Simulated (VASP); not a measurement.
**Na: energy against volume**

Na (bcc, Im-3m, 35.380 Å³/atom and stress up to 0.16 GPa in the relaxed cell, cube axes along x, y and z) under an equal strain ε along all three axes. PBEsol in VASP (plane waves, PAW), 480 eV, 14×14×14 Γ-centred mesh, Methfessel-Paxton smearing 0.10 eV. Against the start cell, which lies near the measured one, the relaxed cell differs by -8.5 % in volume. Part of this comes from an incomplete relaxation: the cell is still under pressure and smaller than the cell of least energy, so -8.5 % isn't PBEsol's own equilibrium shift. E0 is the energy of this cell, not the minimum.

Here V stands for volume and E for E less E0.

| volume (Å³/atom) | E less E0 (meV/atom) | pressure (GPa) |
|---|---|---|
| 32.2900 | ? | ? |
| 33.2990 | 6.36 | 0.74 |
| 33.8113 | 4.08 | 0.58 |
| 34.3288 | 2.27 | 0.43 |
| 34.8516 | 0.92 | 0.29 |
| 35.3796 | 0.00 | 0.16 |
| 35.9130 | -0.50 | 0.04 |
| 36.4516 | -0.59 | -0.08 |
| 36.9957 | -0.30 | -0.20 |
| 37.5451 | 0.38 | -0.30 |

Taking the third-order Birch-Murnaghan form, a cubic in V^(-2/3) for E over the 9 complete rows: With u = V^(-2/3) - 0.0928, the rows have u = 0.0038153, 0.0028369, 0.0018733, 0.0009242, -0.0000107, -0.0009317, -0.0018389, -0.0027330, -0.0036138. Least squares gives E = 0.007 + 765.8·u + 238037·u² - 623782·u³. Residuals (row less fit): 0.001, -0.001, -0.003, 0.002, 0.001, -0.001, 0.002, -0.005, 0.002; standard error 0.003 (degrees of freedom: 5). Its minimum lies at u = -0.0015985, so V0 = (0.0912015)^(-3/2) = 36.31. There d²E/du² = 482100 and d³E/du³ = -3743000, so B0 = (4/9) × 36.31^(-7/3) × 482100 × 0.160218 = 7.86 GPa (the last factor turns the table's units into GPa), and B0' = 4 + (2/3) × 0.0912015 × (-3743000)/482100 = 3.5. B0' rests on the cubic coefficient alone and has a standard error of 0.1 from these residuals.

Predict the withheld E at V = 32.2900 from the fit, and compare with the calculation.

u = 0.0058176, so E = 0.007 + 765.8 × 0.0058176 + 238037 × 0.0058176² - 623782 × 0.0058176³ = 12.396 meV/atom. The calculation gives 12.45 meV/atom, 0.054 meV/atom above the prediction (0.4 % of the range of E in the table). The row lies outside the fitted rows, so this is an extrapolation. The scatter of the fitted rows lies at the last printed digit.

In a metal these values are sensitive to mesh and smearing; energies are taken to zero smearing, stresses follow the free energy. The printed pressures lie slightly below those from the slope of E, so they cross zero at a smaller volume than V0; near the minimum this offset is as large as the pressures themselves. Other structures, which can take over under pressure, weren't tried. The same form fitted to the pressure column gives B0' = 3.6; series where the two differ by over 0.4 aren't shown. Rows are the converged runs of the series near zero and its far end, less any whose ions stayed unrelaxed beside relaxed ones; series whose fitted rows scatter by over a few per cent of the range, as at a crossing or softening among them, aren't shown in this form.
